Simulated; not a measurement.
Relaxation of the atoms of MgSnN2 (Pna2_1, 16 atoms in the cell) at several settings

```yaml
crystal:
  lattice:
    - [5.83739, 0.00000, 0.00000]
    - [0.00000, 6.79289, 0.00000]
    - [0.00000, 0.00000, 5.40767]
  atoms:
    - { symbol: Mg, position: [0.58325, 0.87539, 0.99279] }
    - { symbol: Mg, position: [0.41675, 0.12461, 0.49279] }
    - { symbol: Mg, position: [0.91675, 0.37539, 0.49279] }
    - { symbol: Mg, position: [0.08325, 0.62461, 0.99279] }
    - { symbol: Sn, position: [0.58356, 0.37434, 0.99581] }
    - { symbol: Sn, position: [0.41644, 0.62566, 0.49581] }
    - { symbol: Sn, position: [0.91644, 0.87434, 0.49581] }
    - { symbol: Sn, position: [0.08356, 0.12566, 0.99581] }
    - { symbol: N, position: [0.57880, 0.37785, 0.37524] }
    - { symbol: N, position: [0.42120, 0.62215, 0.87524] }
    - { symbol: N, position: [0.92120, 0.87785, 0.87524] }
    - { symbol: N, position: [0.07880, 0.12215, 0.37524] }
    - { symbol: N, position: [0.58496, 0.87238, 0.37716] }
    - { symbol: N, position: [0.41504, 0.12762, 0.87716] }
    - { symbol: N, position: [0.91504, 0.37238, 0.87716] }
    - { symbol: N, position: [0.08496, 0.62762, 0.37716] }
```

Base: the program with PBE, PAW files. Its settings: basis.ecutwfc = 420 eV; kpoints.mp_grid.grid = 4 3 4; hamiltonian.xc = pbe; hamiltonian.pseudopotentials = {kind: paw} (the program's default PAW files); scf.occupations.method = fixed. Starting volume 13.40 Å³ per atom.

Each line gives the change from the base single point and the result:

- relax: default → atoms: pressure 9.14 GPa; largest force (vector length) 0.005 eV/Å; relaxation steps 4; free energy against the base single point -2.4 meV/atom.
- atoms moved at random; scf.convergence.dr2_threshold: default (1e-07 eV) → 0.001 eV; relax: default → atoms; relax.f_tol: default → 0.03 eV/Å: pressure 9.15 GPa; largest force (vector length) 0.017 eV/Å; relaxation steps 3; free energy against the base single point -2.4 meV/atom.
- atoms moved at random; relax: default → atoms; relax.f_tol: default → 0.1 eV/Å: pressure 9.14 GPa; largest force (vector length) 0.009 eV/Å; relaxation steps 3; free energy against the base single point -2.4 meV/atom.

The starting cell comes from a database of computed structures (which also holds hypothetical and non-ambient phases and stackings), without a prior relaxation at this level. Its lattice was rescaled by a random factor within 2.5 % of one. The program's pressure includes its estimate of the finite-basis (Pulay) stress.

Keys are those of the program.
